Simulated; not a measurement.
# What pressure 1.5 GPa does to FeRh

Base system: FeRh in the CsCl type structure (space group Pm-3m, No. 221; a = 2.965 Å; ferromagnetic).

It is then changed as follows: a hydrostatic pressure of 1.5 GPa.

Method: PBEsol, without spin-orbit coupling. Settings: 16×16×16 k-points, 0.05 eV Fermi–Dirac smearing.

```csv
quantity,base,changed,shift
volume per atom,13.04 Å³,12.95 Å³,-0.09 Å³
density,10.11 g/cm³,10.18 g/cm³,+0.07 g/cm³
lattice parameter a,2.965 Å,2.959 Å,-0.0065 Å
shortest interatomic distance,2.568 Å,2.563 Å,-0.0057 Å
enthalpy H = E + PV relative to the base's energy,–,+0.12 eV/atom,–
band gap,zero,zero,–
magnetic state,ferromagnetic,ferromagnetic,–
```

Cost of the whole job for the changed cell (relaxation, final SCF and bands): around 70 core-seconds (rough).

The magnetic state is the one reached from the starting moments; the real material's order can differ, and small cells can't hold many antiferromagnetic ones. Load acts through the strain it causes; cell and atoms are relaxed under it. Whether these cells are dynamically stable was not tested.
